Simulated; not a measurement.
Consider this model of liquid or glassy (it is in mid-quench) Si$_{24}$Ge$_{24}$. The frame is taken from the quench, at a set temperature of 1232 K (mean kinetic temperature of the ramp that ends there 1236 K), run with the CHGNet potential and a short-range wall. The volume is set by the preparation, not predicted. It is a model cell: composition and starting density were chosen by hand, and all elements were melted together. Levels lie close to the Fermi energy in this frame, and no moments were tried. The stretch lasted under a few ps.

```yaml
crystal:
  lattice:
    - [10.21287, 0.00000, 0.00000]
    - [0.00000, 10.21287, 0.00000]
    - [0.00000, 0.00000, 10.21287]
  atoms:
    - { symbol: Si, position: [0.12601, 0.95160, 0.78570] }
    - { symbol: Si, position: [0.94401, 0.39591, 0.16241] }
    - { symbol: Si, position: [0.17398, 0.33076, 0.21651] }
    - { symbol: Si, position: [0.42092, 0.75896, 0.23994] }
    - { symbol: Si, position: [0.33892, 0.13991, 0.59299] }
    - { symbol: Si, position: [0.63772, 0.49742, 0.11691] }
    - { symbol: Si, position: [0.76182, 0.35190, 0.79955] }
    - { symbol: Si, position: [0.36221, 0.39068, 0.60388] }
    - { symbol: Si, position: [0.96620, 0.75907, 0.56628] }
    - { symbol: Si, position: [0.49089, 0.05824, 0.43079] }
    - { symbol: Si, position: [0.63857, 0.98690, 0.16138] }
    - { symbol: Si, position: [0.16449, 0.07704, 0.32222] }
    - { symbol: Si, position: [0.37231, 0.01761, 0.23586] }
    - { symbol: Si, position: [0.40262, 0.48301, 0.83349] }
    - { symbol: Si, position: [0.34946, 0.08642, 0.01627] }
    - { symbol: Si, position: [0.89707, 0.89539, 0.75608] }
    - { symbol: Si, position: [0.55139, 0.05223, 0.82769] }
    - { symbol: Si, position: [0.88476, 0.51489, 0.95668] }
    - { symbol: Si, position: [0.92336, 0.56321, 0.40986] }
    - { symbol: Si, position: [0.53797, 0.79819, 0.47235] }
    - { symbol: Si, position: [0.87564, 0.51113, 0.66460] }
    - { symbol: Si, position: [0.91073, 0.24280, 0.93827] }
    - { symbol: Si, position: [0.53345, 0.27582, 0.74586] }
    - { symbol: Si, position: [0.80955, 0.04385, 0.28957] }
    - { symbol: Ge, position: [0.30873, 0.33379, 0.01215] }
    - { symbol: Ge, position: [0.64084, 0.60173, 0.60799] }
    - { symbol: Ge, position: [0.42926, 0.94119, 0.65512] }
    - { symbol: Ge, position: [0.57973, 0.22408, 0.06690] }
    - { symbol: Ge, position: [0.94574, 0.70796, 0.12394] }
    - { symbol: Ge, position: [0.01180, 0.94582, 0.42770] }
    - { symbol: Ge, position: [0.14802, 0.20747, 0.80738] }
    - { symbol: Ge, position: [0.69286, 0.43929, 0.41044] }
    - { symbol: Ge, position: [0.68868, 0.20821, 0.54560] }
    - { symbol: Ge, position: [0.75692, 0.79842, 0.50383] }
    - { symbol: Ge, position: [0.09634, 0.65232, 0.94655] }
    - { symbol: Ge, position: [0.67160, 0.74745, 0.17023] }
    - { symbol: Ge, position: [0.98181, 0.10080, 0.12545] }
    - { symbol: Ge, position: [0.86479, 0.11150, 0.68875] }
    - { symbol: Ge, position: [0.77279, 0.95217, 0.95901] }
    - { symbol: Ge, position: [0.70939, 0.65550, 0.84858] }
    - { symbol: Ge, position: [0.22291, 0.45404, 0.39872] }
    - { symbol: Ge, position: [0.17519, 0.51397, 0.74147] }
    - { symbol: Ge, position: [0.11637, 0.23796, 0.52677] }
    - { symbol: Ge, position: [0.44588, 0.44940, 0.28574] }
    - { symbol: Ge, position: [0.20454, 0.72211, 0.61849] }
    - { symbol: Ge, position: [0.76811, 0.27463, 0.24287] }
    - { symbol: Ge, position: [0.16688, 0.91981, 0.02199] }
    - { symbol: Ge, position: [0.43702, 0.66354, 0.00413] }
```

These are PBE, scalar-relativistic without spin-orbit coupling (plane waves to 420 eV, PAW) values and carry that method's errors. Sampling: one k-point at (1/4, 1/4, 1/4); Fermi-Dirac width 0.1 eV; no spin polarisation. One k-point is coarse where levels lie close to the Fermi energy, as here: forces can move by some tenths of an eV/Å on a denser mesh.

**Question.** What static pressure (without the ions' kinetic part) does the frame have on this sampling and cutoff?

**Answer.** -19.0 kbar

**Question.** List the forces that the calculation returns.

**Answer.** 
| atom | Fx | Fy | Fz |
|---|---|---|---|
| Si1 | -0.11 | -0.31 | -0.06 |
| Si2 | 1.04 | 0.92 | -0.49 |
| Si3 | -0.69 | -1.17 | -1.05 |
| Si4 | 0.36 | 0.55 | 0.56 |
| Si5 | -0.45 | 1.53 | -0.48 |
| Si6 | -0.52 | 0.34 | -0.30 |
| Si7 | -0.42 | 0.25 | -0.29 |
| Si8 | 0.48 | -0.53 | -0.45 |
| Si9 | 1.28 | -0.91 | 0.38 |
| Si10 | 0.86 | 0.46 | 0.24 |
| Si11 | -1.10 | -0.19 | -0.41 |
| Si12 | 0.42 | 1.36 | -0.39 |
| Si13 | 0.53 | -1.00 | 0.00 |
| Si14 | 0.37 | -0.44 | 0.59 |
| Si15 | 0.66 | 0.24 | -0.90 |
| Si16 | 0.16 | -0.94 | 0.31 |
| Si17 | 0.02 | 0.10 | 1.34 |
| Si18 | -0.23 | -0.48 | 0.26 |
| Si19 | 0.01 | -0.08 | -0.04 |
| Si20 | -1.93 | 0.54 | -0.77 |
| Si21 | 0.08 | 0.02 | 0.07 |
| Si22 | 0.47 | -0.09 | -0.04 |
| Si23 | 0.30 | 0.29 | -0.09 |
| Si24 | 1.25 | -0.19 | 1.26 |
| Ge25 | -0.04 | -0.53 | -0.05 |
| Ge26 | -0.68 | -0.57 | 0.40 |
| Ge27 | -0.20 | -1.73 | 0.50 |
| Ge28 | 0.20 | 0.15 | -0.48 |
| Ge29 | -0.40 | 0.18 | 0.86 |
| Ge30 | -1.24 | 0.51 | -0.11 |
| Ge31 | -0.62 | -0.32 | 0.15 |
| Ge32 | -0.21 | 0.06 | 0.63 |
| Ge33 | -0.97 | 0.19 | -0.53 |
| Ge34 | 0.19 | 0.69 | -0.67 |
| Ge35 | 0.90 | 0.29 | -0.50 |
| Ge36 | 0.10 | -0.53 | 0.07 |
| Ge37 | 0.50 | -0.64 | -0.19 |
| Ge38 | 0.41 | 0.88 | -0.08 |
| Ge39 | -0.42 | 0.32 | -0.45 |
| Ge40 | -0.13 | 0.35 | 0.27 |
| Ge41 | -0.26 | 1.18 | 1.22 |
| Ge42 | -0.39 | -0.75 | 0.33 |
| Ge43 | 0.04 | -0.53 | -0.07 |
| Ge44 | 0.64 | 0.33 | -0.42 |
| Ge45 | 0.15 | 1.13 | -0.09 |
| Ge46 | -0.55 | -0.41 | 0.08 |
| Ge47 | -0.34 | -0.13 | -0.14 |
| Ge48 | 0.47 | -0.38 | -0.01 |
(forces in eV/Å)
